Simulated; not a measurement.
# Al2CdS4: response to strain

Start from Al2CdS4 (space group I-4, No. 82; a = 5.5213 Å, c = 10.1538 Å).

Strains are applied to the cell and any free atomic positions relax.

Level of theory: PBEsol/PAW, without spin-orbit coupling. Band edges are read on a Γ-centred 9×9×9 k-mesh, so maxima between its points are missed.

Computed cases, in order: isotropic strain −2.25 %; isotropic strain −1.50 %; isotropic strain −0.75 %; the unstrained base.

### Question
Between which two neighbouring cases does the gap, as read on this mesh, turn between direct and indirect?

### Answer
Between isotropic strain −1.50 % (2.97 eV, direct at Γ) and isotropic strain −0.75 % (2.91 eV, indirect, k = (0.111, 1/3, -1/3) in the run's primitive reciprocal basis → Γ). The whole series: isotropic strain −2.25 %: 3.02 eV, direct at Γ; isotropic strain −1.50 %: 2.97 eV, direct at Γ; isotropic strain −0.75 %: 2.91 eV, indirect, k = (0.111, 1/3, -1/3) in the run's primitive reciprocal basis → Γ; the unstrained base: 2.82 eV, indirect, k = (0.222, -0.222, 1/3) in the run's primitive reciprocal basis → Γ.

The valence-band maximum moves between distant k-points along the series, so a finer mesh could shift the strain at which the gap turns.

No phonon test of stability was made.
